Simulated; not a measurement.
Cubic perovskite TlCdF3, treated with r²SCAN (plane waves, PAW).

Run with plane-wave cutoff 560 eV, 8×8×8 k mesh, Fermi–Dirac smearing 0.01 eV, scalar-relativistic PAW data made under PBE.

Energies at three volumes about the minimum:

```json
[
 {"V (Å³/atom)": "16.796", "E − E_lowest (meV/atom)": "1.54"},
 {"V (Å³/atom)": "17.138", "E − E_lowest (meV/atom)": "0.00"},
 {"V (Å³/atom)": "17.481", "E − E_lowest (meV/atom)": "1.44"}
]
```

**Question.** Fit a parabola by hand: where is the minimum, what lattice constant follows, and what is the bulk modulus?

**Answer.** Slopes: (0.00 − 1.54)/(17.138 − 16.796) = -4.503 and (1.44 − 0.00)/(17.481 − 17.138) = 4.198 meV/Å³. Curvature E″ = 2 × (4.198 − (-4.503))/(17.481 − 16.796) = 25.404 meV/Å⁶. From the middle of the first interval, the slope vanishes at V0 = 16.9670 − (-4.503)/25.404 = 17.144 Å³/atom. B = V0 E″ = 17.144 × 25.404 meV/Å³ × 0.1602 GPa per meV/Å³ = 69.8 GPa. With 5 atoms in the cube, a = (5 × 17.144)^(1/3) = 4.409 Å. The full Birch–Murnaghan fit to all volumes gives V0 = 17.138 Å³/atom and B0 = 69.7 GPa.

Measured, for comparison: equilibrium volume per atom 17.04 Å³/atom (temperature not stated, not corrected to a static lattice, from a published cell, temperature and pressure not stated; as tabulated in Moreira and Dias (2007), arXiv:cond-mat/0703451). Computed less measured: equilibrium volume per atom +0.6 %.

Note: the relaxation could not lower the start's symmetry, so the cell can be a saddle point above a distorted one.
